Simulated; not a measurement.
Here is the system:

```
CELL_PARAMETERS angstrom
      2.52320     0.00000     0.00833
     -1.26160     2.18516    -0.00416
      0.01378     0.00000     4.17514
ATOMIC_POSITIONS crystal
  B  0.33317 0.66666 0.00030
  B  0.66651 0.33334 0.50030
  N  0.33350 0.66668 0.37470
  N  0.66681 0.33332 0.87470
```

No spin polarisation.

Calculations: Kohn–Sham DFT with the LDA functional, run with PAW and 420 eV plane waves, spin-orbit coupling left out. Γ-centred 15×15×8 mesh, Fermi–Dirac width 0.05 eV.

**Question.** Predict the electron mass, stress and band gap.

**Answer.** The electron mass comes out as 0.30 mₑ along z, 0.50 mₑ across (band edge at (1/3, 1/3, 0), the K point of the unstrained hexagonal cell) and the stress (xx, yy, zz, yz, xz, xy; compression positive) is (0.00, 0.00, 0.01, 0.00, -2.28, 0.00) GPa. The band gap is 4.93 eV.

The cells carry an imposed strain or load. Masses are band curvatures over ±0.01 Å⁻¹ around the edge. Stability against distortions was not tested. The cell was made from BN in the wurtzite structure (space group P6_3mc, No. 186) by this change: tensor shear ε_xz = +0.33 %.
